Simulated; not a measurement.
Base system: Co$_{2}$P (space group P-62m, No. 189; a = 5.656 Å, c = 3.360 Å; ferromagnetic; a cell from a computed database, its experimental status unchecked).

Level of theory: PBEsol, without spin-orbit coupling.

One change was made to it. Results:

The density drops by 2.41 g/cm³ to 5.56 g/cm³; the c/a ratio drops by 0.118, from 0.594 to 0.476.

Which change produced these results?
A) Co → Ge
B) P → S
C) P → C

A, Co → Ge. For comparison, the density in the other runs: P → C gives 8.66 g/cm³; P → S gives 8.09 g/cm³.

The magnetic state is the one reached from the starting moments; the real material's order can differ, and small cells can't hold many antiferromagnetic ones. No phonon test of stability was made. As relaxed here, Ge2P, Co2C and Co2S are hypothetical phases, not in the database extracts checked. Starting moments died away, wholly or in part, for P → S; another magnetic solution may exist. Spin-polarised in the final run: base and Co2C; the other runs are not. An odd electron count without spin: Ge2P. Ge2P changed shape or symmetry markedly on relaxing and may have left the parent's structure type.
